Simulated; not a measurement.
A geometry from early in the relaxation of Cl on the unreconstructed (001) (indexed on the two-atom tetragonal cell) surface of TiAl (top plane Ti), one in a 1x1 cell, started at the site 'hollow Ti-Ti-Ti-Ti over Al at depth 1.9 Å'.

```yaml
crystal:
  lattice:
    - [2.82550, 0.00000, 0.00000]
    - [0.00000, 2.82550, 0.00000]
    - [0.00000, 0.00000, 27.50000]
  atoms:
    - { symbol: Ti, position: [0.50000, 0.50000, 0.35546] }
    - { symbol: Al, position: [0.00000, 0.00000, 0.42592] }
    - { symbol: Ti, position: [0.50000, 0.50000, 0.50064] }
    - { symbol: Al, position: [0.00000, 0.00000, 0.57436] }
    - { symbol: Ti, position: [0.50000, 0.50000, 0.64791] }
    - { symbol: Cl, position: [0.00000, 0.00000, 0.70306] }
```

Set-up: 6 atoms, 7.9 Å thick at the start under the adsorbate (thin: gaps and levels are the slab's own); mesh 10x10x1; 0.1 eV smearing; dipole correction on; one frame; start symmetry kept, larger cells not searched; no spin, no spin-orbit, no U, no dispersion correction.

Q: Which of the free atoms feel forces over three tenths of the largest with PBE, and what are they? Held atoms (counted from 1): 1, 2.

A: 

| atom | Fx (eV/Å) | Fy | Fz |
|---|---|---|---|
| Cl6 | 0.00 | 0.00 | 0.26 |
| Ti5 | 0.00 | 0.00 | -0.19 |
| Ti3 | 0.00 | 0.00 | -0.09 |
